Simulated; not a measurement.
# Refining one setting for TcNi3 (Fm-3m, 4 atoms in the cell)

```
CELL_PARAMETERS angstrom
      0.00000     3.03345     3.03345
      3.03345     0.00000     3.03345
      3.03345     3.03345     0.00000
ATOMIC_POSITIONS crystal
  Tc 0.00000 0.00000 0.00000
  Ni 0.50000 0.50000 0.50000
  Ni 0.25000 0.25000 0.25000
  Ni 0.75000 0.75000 0.75000
```
Moments meant for the start (each program seeds them in its own way; μB, in the order of the atoms Tc Ni Ni Ni): 0.0 2.0 2.0 2.0.

Method: PBE (plane waves, PAW).

The starting cell was generated: these elements placed on a structure prototype, without a prior relaxation; it need not be a known phase or ordering of this composition. In the base run (8 8 8) the moments shrank to a small part of their start, a low-spin state that need not be the lowest. The program warned that a starting moment was not kept. In the base run, with a pressure of about -26 GPa the cell is away from its equilibrium volume at this level. The program's pressure includes its estimate of the finite-basis (Pulay) stress.

Held fixed: hamiltonian.xc = pbe; hamiltonian.pseudopotentials = {kind: paw} (the program's default PAW files); magnetization.spin_polarized = true; scf.occupations.method = cold; scf.occupations.width = 0.272 eV.

ΔF is the free energy per atom less that of the last row (23 23 23).

The magnetic state is not the same in all runs (site moments differ, or a search went on to a lower state), so steps between rows are not convergence errors alone.

```json
[
 {"kpoints.mp_grid.grid": "1 1 1", "ΔF (meV/atom)": "-371.2", "pressure (GPa)": "-21.72", "size of the net moment (μB/atom)": "1.24", "k-points": "1", "iterations": "31"},
 {"kpoints.mp_grid.grid": "2 2 2", "ΔF (meV/atom)": "233.2", "pressure (GPa)": "-20.30", "size of the net moment (μB/atom)": "0.00", "k-points": "3", "iterations": "41"},
 {"kpoints.mp_grid.grid": "3 3 3", "ΔF (meV/atom)": "-22.9", "pressure (GPa)": "-25.66", "size of the net moment (μB/atom)": "0.36", "k-points": "4", "iterations": "34"},
 {"kpoints.mp_grid.grid": "4 4 4", "ΔF (meV/atom)": "-0.40", "pressure (GPa)": "-25.68", "size of the net moment (μB/atom)": "0.00", "k-points": "8", "iterations": "30"},
 {"kpoints.mp_grid.grid": "5 5 5", "ΔF (meV/atom)": "4.6", "pressure (GPa)": "-25.83", "size of the net moment (μB/atom)": "0.21", "k-points": "10", "iterations": "39"},
 {"kpoints.mp_grid.grid": "6 6 6", "ΔF (meV/atom)": "-2.8", "pressure (GPa)": "-26.00", "size of the net moment (μB/atom)": "0.03", "k-points": "16", "iterations": "39"},
 {"kpoints.mp_grid.grid": "8 8 8", "ΔF (meV/atom)": "-0.49", "pressure (GPa)": "-25.93", "size of the net moment (μB/atom)": "0.11", "k-points": "29", "iterations": "37"},
 {"kpoints.mp_grid.grid": "9 9 9", "ΔF (meV/atom)": "0.12", "pressure (GPa)": "-25.89", "size of the net moment (μB/atom)": "0.07", "k-points": "35", "iterations": "38"},
 {"kpoints.mp_grid.grid": "10 10 10", "ΔF (meV/atom)": "0.18", "pressure (GPa)": "-25.91", "size of the net moment (μB/atom)": "0.10", "k-points": "47", "iterations": "37"},
 {"kpoints.mp_grid.grid": "12 12 12", "ΔF (meV/atom)": "0.11", "pressure (GPa)": "-25.91", "size of the net moment (μB/atom)": "0.09", "k-points": "72", "iterations": "35"},
 {"kpoints.mp_grid.grid": "15 15 15", "ΔF (meV/atom)": "0.02", "pressure (GPa)": "-25.92", "size of the net moment (μB/atom)": "0.09", "k-points": "120", "iterations": "40"},
 {"kpoints.mp_grid.grid": "18 18 18", "ΔF (meV/atom)": "0.00", "pressure (GPa)": "-25.92", "size of the net moment (μB/atom)": "0.09", "k-points": "195", "iterations": "38"},
 {"kpoints.mp_grid.grid": "23 23 23", "ΔF (meV/atom)": "0.00", "pressure (GPa)": "-25.92", "size of the net moment (μB/atom)": "0.09", "k-points": "364", "iterations": "39"}
]
```

Pressure within 0.5 GPa of the last row: from kpoints.mp_grid.grid = 3 3 3 on; the one before it is off by 5.6 GPa. The value it settles on is -25.9 GPa at this level of theory and with the other settings as held.

Keys are those of the program.
